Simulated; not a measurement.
Output of an unnamed-code run (abridged):

```
WARN output.stress: scf.convergence.dr2_threshold = 1e-7 eV (the SCF's general default) is looser than the 1.2e-9 eV advised for a printed stress (1e-10 eV for …
WARN output.stress: scf.exx.energy_threshold = 1e-6 eV is looser than the 1.2e-7 eV advised for a stress under a hybrid functional (1e-8 eV for each atom of …
WARN dft: RAYON_NUM_THREADS=1 ignored (pool sized by the plan → 1); use --threads N
Pseudopotentials: kind: paw
Pseudopotential: V, paw, valence charge 13
Pseudopotential: Bi, paw, valence charge 15
Pseudopotential: O, paw, valence charge 6
Crystal: 12 atoms, lattice volume = 147.460 Å³
Basis set: ecut = 420 eV, 2911 PW (Γ), exchange–correlation on 96×96×96 points (8 copies of the dense FFT grid, shifted against one another)
Bands: 64, of which v1, the nominal top of the filled ones, is band 52 counted from 1 (51 counted from 0)
Symmetry: 8 space group operations
Space group: I41/a (ITA 88), of the structure as read, at distance tolerance 5.3e-5 Å
k-points: 6 of 27
PAW frozen core: V, regenerated for the run's functional, and the local potential with it
PAW frozen core: Bi, regenerated for the run's functional, and the local potential with it
PAW frozen core: O, regenerated for the run's functional, and the local potential with it
Initial density: superposition of atomic densities (chi_scale 0.1, normalization cell, long waves kept (reshape's long-wave potential 0.01 eV rms))
Initial wavefunctions: pseudopotential atomic-orbital guess
Eigensolver: davidson
Functional: x = pbe(κ = 0.804, μ = 0.2195149727645171), c = pbe(β = 0.06672455060314922), warm-up for x = pbe(κ = 0.804, μ = 0.2195149727645171) + 0.25 (exact − pbe) at short range (hse, ω = 0.20786987370883472 Å⁻¹), c = pbe(β = [...]
   [... inner SCF lines left out ...]
SCF 1 stopped early in 5 iterations: F = -35166.318621 eV  dr2 = 1.83e-4
Functional: x = pbe(κ = 0.804, μ = 0.2195149727645171) + 0.25 (exact − pbe) at short range (hse, ω = 0.20786987370883472 Å⁻¹), c = pbe(β = 0.06672455060314922); HSE06 as pw.x's `hse` composes it (authors' and Libxc's form: `xc: wpbeh`)
Exchange kernel: α = 0.2500, screened, ω = 0.2079 Å⁻¹, Wigner–Seitz truncation, v(0) = 1034.0471 eV·Å³, q-mesh 3×3×3, nearest image of the exchange supercell L = 15.21 Å, pair-density grid 32×32×32, without the augmentation charges, whose exchange [...]
SCF 2 stopped early in 10 iterations: F = -35168.143995 eV  dr2 = 1.13e-5
hybrid outer 1: dexx = +7.080e-2 eV, tail = 2.82e-4 eV
Exchange kernel: α = 0.2500, screened, ω = 0.2079 Å⁻¹, Wigner–Seitz truncation, v(0) = 1034.0471 eV·Å³, q-mesh 3×3×3, nearest image of the exchange supercell L = 15.21 Å, pair-density grid 32×32×32, without the augmentation charges, whose exchange [...]
SCF 3 converged in 7 iterations: F = -35168.142646 eV  dr2 = 2.36e-10
hybrid outer 2: dexx = +5.960e-6 eV, tail = 1.06e-7 eV, Δε = 2.86e-3 eV (about 6.67e-5 eV left of the loop's levels), ΔF = 2.23e-2 eV/Å (tail 2.45e-3)
Exchange kernel: α = 0.2500, screened, ω = 0.2079 Å⁻¹, Wigner–Seitz truncation, v(0) = 1034.0471 eV·Å³, q-mesh 3×3×3, nearest image of the exchange supercell L = 15.21 Å, pair-density grid 32×32×32, without the augmentation charges, whose exchange [...]
SCF 4 converged in 2 iterations: F = -35168.142647 eV  dr2 = 1.83e-9
hybrid outer 3: dexx = +5.571e-9 eV, tail = 4.10e-9 eV, Δε = 2.78e-4 eV (about 6.02e-5 eV left of the loop's levels), ΔF = 1.13e-4 eV/Å (tail 4.82e-4)
hybrid SCF converged: 3 outer / 19 inner (+5 warm-up), last move |dexx| = 5.57e-9 eV, tail = 4.10e-9 eV
Stability not checked (fock_operator)
Free energy (F): -35168.142647 eV
Frozen-core exchange: fock
Harris-Foulkes:  -35168.142647 eV  (|F-HF|=4.66e-10)
Internal energy: -35168.142647 eV  (E = F + TS)
E sigma→0 (E₀):  -35168.142647 eV
Fermi energy:    10.436298 eV
--- Per-component energies (eV) ---
  E_band       = -848.901792
  E_kinetic    = 2446.432655
  E_local      = -7520.097410  (includes V_loc(G=0)·N_el)
  E_nonlocal   = 1377.686965
  E_hartree    = 2842.837719
  E_xc         = -893.109601
  E_vxc        = -1028.786568  (∫ρ·V_xc dr)
  E_exx        = -316.831458  (= α·E_x^exact, valence–valence)
  E_paw        = -24769.163871  (= ΣΔE_a)
  E_vpaw       = -1176.158153  (= ΣTr[D̂ρ^β])
  E_aug_tail   = 0.009102  (compensation charges beyond the density's cutoff)
  E_ewald      = -8335.634746
  E_core_change = -0.272000  (= ΣΔE_core)
  E_smearing   = -0.000000  (= −TS)
  E_closure    = -0.000004  (closes the sum)
  Σ components = -35168.142647   (vs F -35168.142647, Δ=0.00e0)
--- Forces (eV/Å), atoms counted from 1 ---
  atom   1  V     -0.00000000     0.00000000     0.00000000
  atom   2  V      0.00000000     0.00000000     0.00000000
  atom   3  Bi     0.00000000     0.00000000     0.00000000
  atom   4  Bi    -0.00000000     0.00000000     0.00000000
  atom   5  O     -0.19288277     0.34870926     0.19893136
  atom   6  O     -0.34870926    -0.19288277     0.19893136
  atom   7  O      0.19288277    -0.34870926     0.19893136
  atom   8  O      0.34870926     0.19288277     0.19893136
  atom   9  O      0.19288277    -0.34870926    -0.19893136
  atom  10  O      0.34870926     0.19288277    -0.19893136
  atom  11  O     -0.19288277     0.34870926    -0.19893136
  atom  12  O     -0.34870926    -0.19288277    -0.19893136
  max |Σ_I F_I| component: 5.55e-17 eV/Å
--- Stress (GPa, compression-positive) ---
        2.859879       0.000000       0.000000
       -0.000000       2.859879       0.000000
        0.000000       0.000000       3.343459
  P = ⅓ Tr σ = 3.0211 GPa (30.211 kbar)
  The stress holds the Pulay correction. Without it, at fixed plane waves, as pw.x and ABINIT print it: P = 2.7003 GPa
--- Band table (eV; the first three rows and the last of 6) ---
  k-point 0: bands = ["-60.6646", "-60.6636", "-32.9608", "-32.9608", "-32.9579", "-32.9579", "-32.9170", "-32.9019", "-14.9732", "-14.8915", "-14.8915", "-14.8826", "-14.8705", "-14.8609", "-14.8609", "-14.8221", "-14.8167", "-14.8020", "-11.7594", [...]
  k-point 1: bands = ["-60.6644", "-60.6638", "-32.9606", "-32.9602", "-32.9592", "-32.9588", "-32.9127", "-32.9051", "-14.9801", "-14.9437", "-14.8921", "-14.8772", "-14.8764", "-14.8512", "-14.8287", "-14.8169", "-14.8141", "-14.7994", "-11.1420", [...]
  k-point 2: bands = ["-60.6645", "-60.6637", "-32.9618", "-32.9611", "-32.9584", "-32.9569", "-32.9141", "-32.9041", "-14.9696", "-14.9386", "-14.9066", "-14.8852", "-14.8613", "-14.8541", "-14.8231", "-14.8174", "-14.8128", "-14.7971", "-11.3796", [...]
  k-point 5: bands = ["-60.6642", "-60.6640", "-32.9627", "-32.9624", "-32.9571", "-32.9560", "-32.9111", "-32.9072", "-14.9680", "-14.9414", "-14.9294", "-14.9257", "-14.8388", "-14.8282", "-14.8181", "-14.8088", "-14.8059", "-14.7965", "-10.9999", [...]
```

The structure:

```xyz
12
Lattice="-2.5349 2.5349 5.7369 2.5349 -2.5349 5.7369 2.5349 2.5349 -5.7369" Properties=species:S:1:pos:R:3 pbc="T T T"
V      0.0000     0.0000     5.7369
V      2.5349     0.0000     2.8685
Bi     0.0000     0.0000     0.0000
Bi     0.0000     2.5349     2.8685
O      3.2499     1.2674    -0.9079
O      3.8025     0.7150     1.9605
O     -0.7150     1.2676     4.8290
O      1.2674    -0.7150     1.9605
O      1.8199     1.2676     3.7764
O      1.2674     1.8199     0.9079
O      3.2499    -1.2676     3.7764
O      1.2676     0.7150     6.6449
```

Q: Write an input that gives this output.

A: Other spellings and defaults could give the same log, and not every line can be read from it. The input that was run (DFT, HSE06, plane waves, PAW files made with PBE):

Unnamed-code input:
```yaml
# VBiO4
crystal:
  lattice:
    - [-2.53493200, 2.53493200, 5.73694500]
    - [2.53493200, -2.53493200, 5.73694500]
    - [2.53493200, 2.53493200, -5.73694500]
  atoms:
    - { symbol: V, position: [0.50000000, 0.50000000, 0.00000000] }
    - { symbol: V, position: [0.25000000, 0.75000000, 0.50000000] }
    - { symbol: Bi, position: [0.00000000, 0.00000000, 0.00000000] }
    - { symbol: Bi, position: [0.75000000, 0.25000000, 0.50000000] }
    - { symbol: O, position: [0.17085000, 0.56190000, 0.89101000] }
    - { symbol: O, position: [0.31190000, 0.92089000, 0.89105000] }
    - { symbol: O, position: [0.67089000, 0.27984000, 0.10899000] }
    - { symbol: O, position: [0.02984000, 0.42085000, 0.10895000] }
    - { symbol: O, position: [0.57915000, 0.68810000, 0.60899000] }
    - { symbol: O, position: [0.43810000, 0.32911000, 0.60895000] }
    - { symbol: O, position: [0.07911000, 0.97016000, 0.39101000] }
    - { symbol: O, position: [0.72016000, 0.82915000, 0.39105000] }
basis:
  ecutwfc: 420.0
kpoints:
  mp_grid:
    grid: [3, 3, 3]
hamiltonian:
  xc: hse06
  pseudopotentials:
    paw: { folder: ./paw }
    kind: paw
scf:
  occupations:
    method: gaussian
    width: 0.05
output:
  forces: true
  eigenvalues: true
  stress: true
```

The starting cell comes from a database of computed structures (which also holds hypothetical and non-ambient phases and stackings), without a prior relaxation at this level. Its lattice was rescaled by a random factor within 2.5 % of one. Spin-orbit coupling is off. With a pressure of about 3 GPa the cell is away from its equilibrium volume at this level. The unnamed code's pressure includes its estimate of the finite-basis (Pulay) stress.

The unnamed code is a first-principles code.
